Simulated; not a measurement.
## Na2S, response to strain

The parent structure is Na₂S in the anti-fluorite structure (space group Fm-3m, No. 225; a = 6.5679 Å). Axes: x, y, z lie along the cube axes.

Strains are applied to the cell and any free atomic positions relax; under biaxial strain the out-of-plane vector relaxes too.

Level of theory: PBE, no SOC.

Notes on the quantities. energy relative to the base: free energy F.

| biaxial strain, plane normal [111], relaxed out of plane (%) | energy relative to the base (meV/atom) |
|---|---|
| -2.5 | 5.6 |
| -2.08 | 3.8 |
| -1.67 | 2.4 |
| -1.25 | ? |
| -0.83 | 0.6 |
| -0.42 | 0.2 |
| 0 | 0.0 |

Fit ΔE = Aε² + Bε³ (ε in %) to the rows shown and predict the withheld row.

Least squares on the printed values gives A = 0.807 and B = -0.035 meV/atom (largest residual 0.1 meV/atom); this predicts 1.3 meV/atom, and the run gives 1.4 meV/atom, in agreement.

Whether these cells are dynamically stable was not tested.
